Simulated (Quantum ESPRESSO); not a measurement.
Input and output of a self-consistent single point for the (001) slab of CsPbBr3 (cut from a parent of space group no. 221; 10 atoms in the cell) (Quantum ESPRESSO).

Method of the run: PBE, PseudoDojo standard norm-conserving (PBE) pseudopotentials (plane waves; Quantum ESPRESSO).

The change in words: vacuum of 5 angstrom (first run: 16 Å). Reference geometry:
```
CsPbBr3
1.0
    5.88914     0.00000     0.00000
    0.00000     5.88914     0.00000
    0.00000     0.00000    24.92290
Cs Pb Br
2 2 6
Cartesian
  0.00000   0.00000  10.97430
  0.00000   0.00000  16.92290
  2.94457   2.94457   8.00000
  2.94457   2.94457  13.94860
  2.94457   2.94457  10.97430
  0.00000   2.94457   8.00000
  2.94457   0.00000   8.00000
  2.94457   2.94457  16.92290
  0.00000   2.94457  13.94860
  2.94457   0.00000  13.94860
```

Reference input (self-consistent single point, DFT, PBE, plane waves, PseudoDojo standard norm-conserving (PBE) pseudopotentials): ecutwfc = 65 Ry; occupations = smearing; smearing = methfessel-paxton; degauss = 0.0099958 Ry; mixing_mode = local-TF; potentials = {Cs: Cs.upf, Pb: Pb.upf, Br: Br.upf}; K_POINTS = automatic 3 3 1 0 0 0; conv_thr = 1e-11 Ry; mixing_beta = 0.3. This run's input differs from it in these lines:

```diff
@@ -28,12 +28,12 @@
 ATOMIC_POSITIONS crystal
-Cs    0.000000000    0.000000000    0.440330000
-Cs    0.000000000    0.000000000    0.679010000
-Pb    0.500000000    0.500000000    0.320990000
-Pb    0.500000000    0.500000000    0.559670000
-Br    0.500000000    0.500000000    0.440330000
-Br    0.000000000    0.500000000    0.320990000
-Br    0.500000000    0.000000000    0.320990000
-Br    0.500000000    0.500000000    0.679010000
-Br    0.000000000    0.500000000    0.559670000
-Br    0.500000000    0.000000000    0.559670000
+Cs    0.000000000    0.000000000    0.393187000
+Cs    0.000000000    0.000000000    0.820440000
+Pb    0.500000000    0.500000000    0.179560000
+Pb    0.500000000    0.500000000    0.606813000
+Br    0.500000000    0.500000000    0.393187000
+Br    0.000000000    0.500000000    0.179560000
+Br    0.500000000    0.000000000    0.179560000
+Br    0.500000000    0.500000000    0.820440000
+Br    0.000000000    0.500000000    0.606813000
+Br    0.500000000    0.000000000    0.606813000
 K_POINTS automatic
@@ -43,3 +43,3 @@
    0.000000000     1.000000000     0.000000000
-   0.000000000     0.000000000     4.232007232
+   0.000000000     0.000000000     2.364163111
```

Log, with long lists cut:

```
     Self-consistent Calculation

     iteration #  1     ecut=    65.00 Ry     beta= 0.30

     Threshold (ethr) on eigenvalues was too large:
     Diagonalizing with lowered threshold

     total energy              =    -562.84765573 Ry
     estimated scf accuracy    <       0.34646326 Ry

     iteration #  2     ecut=    65.00 Ry     beta= 0.30

     negative rho (up, down):  2.937E-05 0.000E+00

     total energy              =    -562.74710518 Ry
     estimated scf accuracy    <       0.22499407 Ry

     iteration #  3     ecut=    65.00 Ry     beta= 0.30

     total energy              =    -562.78124159 Ry
     estimated scf accuracy    <       0.01705618 Ry

   [... 22 blocks of this kind left out ...]

     iteration # 26     ecut=    65.00 Ry     beta= 0.30

     total energy              =    -562.78151694 Ry
     estimated scf accuracy    <          1.1E-11 Ry

     iteration # 27     ecut=    65.00 Ry     beta= 0.30
     End of self-consistent calculation

     the Fermi energy is     3.3489 ev

!    total energy              =    -562.78151694 Ry
     estimated scf accuracy    <          5.5E-12 Ry
     smearing contrib. (-TS)   =       0.00000000 Ry
     internal energy E=F+TS    =    -562.78151694 Ry

     convergence has been achieved in  27 iterations

     Forces acting on atoms (cartesian axes, Ry/au):

     atom    1 type  1   force =     0.00000000    0.00000000   -0.00102125
     atom    2 type  1   force =     0.00000000    0.00000000   -0.00758884
     atom    3 type  2   force =     0.00000000    0.00000000    0.01354026
     atom    4 type  2   force =     0.00000000    0.00000000    0.02036145
     atom    5 type  3   force =     0.00000000    0.00000000   -0.02768617
   [... lines left out ...]

     Total force =     0.037994     Total SCF correction =     0.000009

          total   stress  (Ry/bohr**3)                   (kbar)     P=        1.29
   0.00001889   0.00000000   0.00000000            2.78        0.00        0.00
   0.00000000   0.00001889   0.00000000            0.00        2.78        0.00
   0.00000000   0.00000000  -0.00001151            0.00        0.00       -1.69

   JOB DONE.
```

The run converged in 27 iterations. Against the reference run the free energy falls by 8.2 meV/atom, the largest force goes from 0.493 to 0.712 eV/Å and the gap on the mesh goes from 3.112 to 2.735 eV. Both gaps are much too wide: the band edges of cubic CsPbBr3 lie at R, which folds onto the corner M of the slab's zone, and the Γ-centred 3 × 3 × 1 mesh has no point there.

The starting cell comes from a database of computed structures (which also holds hypothetical and non-ambient phases and stackings), without a prior relaxation at this level. The slab is cut from that crystal, and its faces are unrelaxed. Its lattice was rescaled in the plane by a random factor within 2.5 % of one. Spin-orbit coupling is off. Spin polarisation is off, though cut faces can carry moments; a gap of a slab can lie between surface states. The two faces of this cut differ, and no dipole correction was used.

Cost on one core of a shared machine: roughly 4 min.
